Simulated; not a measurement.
NaI: band gap against strain

NaI (rock salt, Fm-3m, 34.775 Å³/atom at rest) under an equal strain ε in the (001) plane with the normal axis free, as in a coherent film. PBE in a plane-wave DFT program (PAW, default set), 420 eV, 9×9×9 Γ-centred mesh, Fermi-Dirac smearing 0.05 eV; ions are relaxed within the symmetry of each cell. Gaps are the smallest over the k-mesh and a band path, without spin-orbit coupling; in all rows the valence edge lies at Γ and the conduction edge at Γ.

Here s stands for strain and Eg for gap.

| strain (%) | gap (eV) |
|---|---|
| -3.00 | ? |
| -1.50 | 3.618 |
| -1.00 | 3.603 |
| -0.50 | 3.591 |
| 0.00 | 3.578 |

Taking a straight line for Eg over the 4 complete rows: Means: s -0.75000, Eg 3.5975. About the means, the sum of products is -0.033000 and the sum of squares of s is 1.2500; the slope is their ratio. Least squares gives Eg = 3.5777 - 0.02640·s. Residuals (row less fit): 0.0007, -0.0011, 0.0001, 0.0003; standard error 0.0009 (degrees of freedom: 2). Over these rows the gap moves by -2.6 ± 0.08 eV per unit strain.

Estimate the missing Eg (s = -3.00); what did the run itself give?

Eg = 3.5777 - 0.02640 × (-3.0) = 3.6569 eV. The calculation gives 3.668 eV, 0.0111 eV above the prediction (12.3 % of the range of Eg in the table). The row lies outside the fitted rows, so this is an extrapolation. From the scatter of the fitted rows alone, a prediction at this place has a standard error of 0.0022 eV, so the miss is 5.0 times that.

One order more, fitted to all 7 runs of the series, follows each within 0.001, so the miss is the next term of a smooth law. Spin-orbit coupling is left out, which can shift this property for NaI. Rows are the converged runs of the series near zero and its far end; series whose fitted rows scatter by over a few per cent of the range, as at a crossing or softening among them, aren't shown in this form. Most that stay on the fit to the last digits aren't either.
